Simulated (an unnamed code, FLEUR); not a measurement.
A FLEUR input for a self-consistent single point of LaSi2Pt2 (I4/mmm, 5 atoms in the cell) (DFT, LDA (Perdew-Zunger), all-electron FLAPW (FLEUR), scalar-relativistic valence):

Input of the input generator:

```
La(SiPt)2 FLAPW
&input film=f /
-4.0070886582 4.0070886582 9.2765313752
4.0070886582 -4.0070886582 9.2765313752
4.0070886582 4.0070886582 -9.2765313752
1.0
1.0 1.0 1.0

5
57 0.0000000000 0.0000000000 0.0000000000
14 0.2500000000 0.7500000000 0.5000000000
14 0.7500000000 0.2500000000 0.5000000000
78 0.6373700000 0.6373700000 0.0000000000
78 0.3626300000 0.3626300000 0.0000000000

&comp jspins=1 /
&exco xctyp='pz' /
&kpt div1=9 div2=9 div3=9 /
&end /
```

```xml
<?xml version="1.0" encoding="UTF-8" standalone="no"?>
<fleurInput fleurInputVersion="0.39">
   <comment>
      La(SiPt)2 FLAPW                                                                                     
   </comment>
   <calculationSetup>
      <cutoffs Kmax="4.2" Gmax="12.6" GmaxXC="12.6" numbands="0"/>
      <scfLoop itmax="100" minDistance="0.00001" maxIterBroyd="15" imix="Anderson" alpha="0.05" precondParam="0.0" spinf="2.0"/>
      <coreElectrons ctail="T" frcor="F" kcrel="0" coretail_lmax="0"/>
      <xcFunctional name="pz" relativisticCorrections="F"/>
      <magnetism jspins="1"/>
      <soc l_soc="F" theta="0.0" phi="0.0" spav="F"/>
      <expertModes spex="0" secvar="F"/>
      <geometryOptimization l_f="T" forcealpha="1.0" forcemix="BFGS" epsdisp="0.00001" epsforce="0.00001"/>
      <ldaU l_linMix="F" mixParam="0.05" spinf="1.0"/>
   </calculationSetup>
   <cell>
      <bzIntegration valenceElectrons="51.0" mode="gauss" fermiSmearingEnergy="0.00499791">
         <kPointListSelection listName="default-1"/>
         <!-- k-points included here -->
         <xi:include xmlns:xi="http://www.w3.org/2001/XInclude" href="kpts.xml"> </xi:include>
      </bzIntegration>
      <!-- symmetry operations included here -->
      <xi:include xmlns:xi="http://www.w3.org/2001/XInclude" href="sym.xml"> </xi:include>
      <bulkLattice scale="1.0">
         <bravaisMatrix>
            <row-1>   -4.0070886581999998     4.0070886581999998     9.2765313751999994</row-1>
            <row-2>    4.0070886581999998    -4.0070886581999998     9.2765313751999994</row-2>
            <row-3>    4.0070886581999998     4.0070886581999998    -9.2765313751999994</row-3>
         </bravaisMatrix>
      </bulkLattice>
   </cell>
   <atomSpecies>
      <species name="Lanthanum (La)" element="La" atomicNumber="57">
         <mtSphere radius="2.68" gridPoints="925" logIncrement="0.014"/>
         <atomicCutoffs lmax="10" lnonsphr="8"/>
         <electronConfig flipSpins="F">
            <coreConfig>(1s1/2) (2s1/2) (2p1/2) (2p3/2) (3s1/2) (3p1/2) (3p3/2) (4s1/2) (3d3/2) (3d5/2) (4p1/2) (4p3/2) (4d3/2) (4d5/2)</coreConfig>
            <valenceConfig>(5s1/2) (5p1/2) (5p3/2) (6s1/2) (5d3/2) (5d5/2)</valenceConfig>
            <stateOccupation state="(5d3/2)" spinUp="0.2" spinDown="0.2"/>
            <stateOccupation state="(5d5/2)" spinUp="0.3" spinDown="0.3"/>
         </electronConfig>
         <energyParameters s="6" p="6" d="5" f="4"/>
         <lo type="SCLO" l="0" n="5" eDeriv="0"/>
         <lo type="SCLO" l="1" n="5" eDeriv="0"/>
      </species>
      <species name="Silicon (Si)" element="Si" atomicNumber="14">
         <mtSphere radius="1.67" gridPoints="575" logIncrement="0.02"/>
         <atomicCutoffs lmax="6" lnonsphr="4"/>
         <electronConfig flipSpins="F">
            <coreConfig>(1s1/2) (2s1/2) (2p1/2) (2p3/2)</coreConfig>
            <valenceConfig>(3s1/2) (3p1/2) (3p3/2)</valenceConfig>
            <stateOccupation state="(3p1/2)" spinUp="0.3333333333333" spinDown="0.3333333333333"/>
            <stateOccupation state="(3p3/2)" spinUp="0.6666666666667" spinDown="0.6666666666667"/>
         </electronConfig>
         <energyParameters s="3" p="3" d="3" f="4"/>
      </species>
      <species name="Platinum (Pt)" element="Pt" atomicNumber="78">
         <mtSphere radius="2.38" gridPoints="819" logIncrement="0.016"/>
         <atomicCutoffs lmax="10" lnonsphr="8"/>
         <electronConfig flipSpins="F">
            <coreConfig>(1s1/2) (2s1/2) (2p1/2) (2p3/2) (3s1/2) (3p1/2) (3p3/2) (4s1/2) (3d3/2) (3d5/2) (4p1/2) (4p3/2) (5s1/2) (4d3/2) (4d5/2) (4f5/2) (4f7/2)</coreConfig>
            <valenceConfig>(5p1/2) (5p3/2) (6s1/2) (5d3/2) (5d5/2)</valenceConfig>
            <stateOccupation state="(6s1/2)" spinUp="0.5" spinDown="0.5"/>
            <stateOccupation state="(5d3/2)" spinUp="1.8" spinDown="1.8"/>
            <stateOccupation state="(5d5/2)" spinUp="2.7" spinDown="2.7"/>
         </electronConfig>
         <energyParameters s="6" p="6" d="5" f="5"/>
         <lo type="SCLO" l="1" n="5" eDeriv="0"/>
      </species>
   </atomSpecies>
   <atomGroups>
      <atomGroup species="Lanthanum (La)">
         <relPos label="                   1">.0000000000 .0000000000 .0000000000</relPos>
         <force calculate="T" relaxXYZ="TTT"/>
      </atomGroup>
      <atomGroup species="Silicon (Si)">
         <relPos label="                   2">1.000/4.000 -1.000/4.000 1.000/2.000</relPos>
         <relPos label="                   3">-1.000/4.000 1.000/4.000 1.000/2.000</relPos>
         <force calculate="T" relaxXYZ="TTT"/>
      </atomGroup>
      <atomGroup species="Platinum (Pt)">
         <relPos label="                   4">-.3626300000 -.3626300000 .0000000000</relPos>
         <relPos label="                   5">.3626300000 .3626300000 .0000000000</relPos>
         <force calculate="T" relaxXYZ="TTT"/>
      </atomGroup>
   </atomGroups>
   <output dos="F" band="F" slice="F">
      <checks vchk="F" cdinf="F"/>
      <bandDOS minEnergy="-.5*Htr" maxEnergy="0.5*Htr" sigma="0.015" storeEVData="T"/>
      <vacuumDOS vacdos="F" integ="F" star="F" nstars="0" locx1="0.0" locy1="0.0" locx2="0.0" locy2="0.0" nstm="0" tworkf="0.0"/>
      <unfoldingBand unfoldBand="F" supercellX="1" supercellY="1" supercellZ="1"/>
      <plotting iplot="0" polar="F">
         <plot TwoD="T" vec1="  1.0  0.0  0.0" vec2="  0.0  1.0  0.0" vec3="  0.0  0.0  1.0" zero="  0.0  0.0  0.0" file="plot"/>
      </plotting>
      <chargeDensitySlicing numkpt="0" minEigenval="0.0" maxEigenval="0.0" nnne="0" pallst="F"/>
      <specialOutput eonly="F"/>
      <magneticCircularDichroism mcd="F" energyLo="-10.0" energyUp="0.0"/>
   </output>
  <!-- We include the file relax.xml here to enable relaxations (see documentation) -->
  <xi:include xmlns:xi="http://www.w3.org/2001/XInclude" href="relax.xml"> <xi:fallback/> </xi:include>
</fleurInput>
```

### Question
Write the same calculation as an input for the unnamed code.

### Answer
One input that does it (others would too):

Unnamed-code input:
```yaml
# La(SiPt)2
crystal:
  lattice:
    - [-2.12046000, 2.12046000, 4.90892900]
    - [2.12046000, -2.12046000, 4.90892900]
    - [2.12046000, 2.12046000, -4.90892900]
  atoms:
    - { symbol: La, position: [0.00000000, 0.00000000, 0.00000000] }
    - { symbol: Si, position: [0.25000000, 0.75000000, 0.50000000] }
    - { symbol: Si, position: [0.75000000, 0.25000000, 0.50000000] }
    - { symbol: Pt, position: [0.63737000, 0.63737000, 0.00000000] }
    - { symbol: Pt, position: [0.36263000, 0.36263000, 0.00000000] }
basis:
  ecutwfc: 420.0 eV
kpoints:
  mp_grid: { grid: [9, 9, 9] }
hamiltonian:
  xc: lda
  pseudopotentials: { paw: { folder: ./paw }, kind: paw }
scf:
  occupations: { method: gaussian, width: 0.136 eV }
output:
  forces: true
  eigenvalues: true
  stress: true
```

Basis, cutoffs, solver keys and any potentials are the target program's own. This input uses DFT, LDA (PW92), plane waves, PAW files made with PBE. LDA parametrisations can differ slightly between programs.

The starting cell comes from a database of computed structures (which also holds hypothetical and non-ambient phases and stackings), without a prior relaxation at this level. Its lattice was rescaled by a random factor within 2.5 % of one.
